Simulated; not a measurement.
Take Al in the fcc (Cu type) structure (space group Fm-3m, No. 225) as the base.

```xyz
1
Lattice="0.0000 2.0202 2.0202 2.0202 0.0000 2.0202 2.0202 2.0202 0.0000" Properties=species:S:1:pos:R:3 pbc="T T T"
Al     0.0000     0.0000     0.0000
```

Cartesian axes are those of the cell as printed.

All numbers come from PBE, PAW, 420 eV (spin-orbit coupling left out).

Strains are applied to the cell and any free atomic positions relax; under biaxial strain the out-of-plane vector relaxes too.

One change was made to it. Results:

```tsv
quantity	base	after
pressure (mean of the normal stresses, compression positive)	0.0 GPa	-2.5 GPa
energy relative to the base (free energy F)	0 meV/atom	+6.2 meV/atom
```

Task: Name the change that was made.
A) biaxial strain −3.45 %, plane normal [110], relaxed out of plane
B) strain tensor (xx, yy, zz, yz, xz, xy) = (+1.33, +0.97, +1.40, +0.33, +0.77, +1.20) %
C) isotropic strain −1.65 %

Result: B, strain tensor (xx, yy, zz, yz, xz, xy) = (+1.33, +0.97, +1.40, +0.33, +0.77, +1.20) %. For comparison, the energy relative to the base in the other runs: isotropic strain −1.65 % gives +10 meV/atom; biaxial strain −3.45 %, plane normal [110], relaxed out of plane gives +14 meV/atom.

Without a gap, meshes like the base's 20×20×20 leave anisotropic stresses uncertain by several tenths of a GPa, and small strain energies with them. Whether these cells are dynamically stable was not tested.
